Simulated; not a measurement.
# Point defect Al on the P site + P on the Al site (Al_P+P_Al) in zinc-blende AlP

Calculation: PBE, PAW (plane waves to 420 eV). The supercell holds 64 host sites (2×2×2 repeats of the unit cell), with a 2×2×2 shifted k-point sampling for the final energies. Sites at the start: the P site; Al 2.39 Å away. Charged cells carry a point-charge image correction with potential alignment at far atoms. Dielectric constants: PBE linear response of the host. Host gap at this level: 1.63 eV. A cell of this size leaves errors of a few tenths of an eV. PBE underestimates the host's gap, which shifts levels and can delocalise carriers. Spin–orbit coupling is left out. Each state is the lowest found from its start.

Formation energies E_f are given with the Fermi level at the valence-band maximum. No atoms are exchanged, so E_f doesn't depend on chemical potentials.

| charge | moment (μB) | largest move off a lattice site (Å) | image correction with alignment (eV) | E_f, Al-rich (eV) | E_f, P-rich (eV) | above the lowest spin state (eV) |
|---|---|---|---|---|---|---|
| +1 | 1.0 | 0.14 | 0.15 | 3.95 | 3.95 | 0.00 |
| 0 | not spin-polarised | 0.11 | 0.00 | 4.75 | 4.75 | 0.00 |
| 0 | 0.0 | 0.11 | 0.00 | 4.75 | 4.75 | 0.00 |
| −1† | 1.0 | 0.19 | 0.15 | – | – | 0.00 |

† Not settled in this cell, so no level is given: charge −1: level within 0.1 eV of a band edge or past it.

Starting moments that weren't kept: charge 0 began with 2 μB and ended with 0.0.

Transition levels above the valence-band maximum: ε(+1/0) = 0.79 eV. On the lower envelope of the bound states, inside the gap: (+1/0) at 0.79 eV.

Flagged in the runs: a strain field that reaches the edge of the cell.

All states together cost very roughly 100 core-minutes.
